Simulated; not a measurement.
A 64-atom cell of Zn(S,Se) started in the zinc blende structure, site fractions S 0.500, Se 0.500, short-range order -0.04 among the nearest mixed sites of the first mixed sublattice (0 is random, a negative value favours unlike neighbours), space group P1 at the end. The mixed sublattice has 32 sites.

The mixing enthalpy is taken against the end members in the zinc blende type, relaxed in the same cell and mesh.

The numbers are results of PBE (plane waves to 420 eV, PAW), not measurements. No spin–orbit coupling; PBE gaps are too small against experiment. Its k-point mesh 2×2×2 shifted by 0.5, 0.5, 0.5, Fermi–Dirac width 0.01 eV.

| cell | energy at zero smearing (eV) | PBE gap (eV) |
|---|---|---|
| ZnS | -135127.498 | 2.009 |
| ZnSe | -281265.177 | 1.151 |
| Zn2SSe | -208195.805 | 1.504 |

Q: Work out the mixing enthalpy per mixed site and the interaction parameter Ω of a regular solution, and the gap bowing b.

A: With x = 16/32 of the second end member, ΔH = [-208195.805 − 16/32 × (-135127.498) − 16/32 × (-281265.177)] / 32 = 16.6 meV against the separate end members. Ω = ΔH / x(1 − x) = 66 meV. b = [16/32 × 2.009 + 16/32 × 1.151 − 1.504] / x(1 − x) = 0.30 eV, from this one cell.
